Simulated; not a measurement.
This concerns the surface energy of the Au(100) slab, the mean of its two faces. Reaction: 7 Au (fcc) → cell A.

Cell A: a slab of Au (fcc, Fm-3m) cut along (100), 7 atoms, square cell of 2.94 Å (8.6 Å²), symmetry P4/mmm within 0.02 Å, 12.4 Å thick under 16 Å of vacuum, in-plane vectors held at the crystal's; planes from bottom to top: Au × 7; all atoms within 0.5 Å of the crystal's sites, in a cell too small to show a reconstruction; spin state with PBE: run without spin, k-point mesh 16×16×1.
```
CELL_PARAMETERS angstrom
      2.94026     0.00000     0.00000
      0.00000     2.94026     0.00000
      0.00000     0.00000    28.47447
ATOMIC_POSITIONS crystal
  Au 0.00000 0.00000 0.28230
  Au 0.50000 0.50000 0.35417
  Au 0.00000 0.00000 0.42710
  Au 0.50000 0.50000 0.50000
  Au 0.00000 0.00000 0.57290
  Au 0.50000 0.50000 0.64583
  Au 0.00000 0.00000 0.71770
```

Reference: Au (fcc, Fm-3m), 1 atom in the cell, the relaxed perfect crystal repeated, atoms not moved again, k-point mesh 16×16×22 on the run's own vectors.

Computed with an electronic-structure code (plane waves, PAW), its PAW set soft_1, cutoff 420 eV. The structures are at rest with PBE, within the held lattices. Neutral cells; Fermi-Dirac smearing of at most 0.10 eV in the solids, energies taken to zero width. A dispersion term (D3(BJ), or D4 for r2SCAN) was computed beside these levels and is taken off wherever the name lacks it. Space groups of crystals are read within 0.01 Å. No zero-point or thermal terms. The structures are the rest points that the relaxations reached, not proven lowest. The runs are scalar-relativistic, without spin-orbit coupling. Values are for these cell sizes.

Question: Estimate the value that PBE returns for this input.

Answer: 0.88 J/m², for 7 Au (fcc) → cell A.

The program is a code for electronic structure.
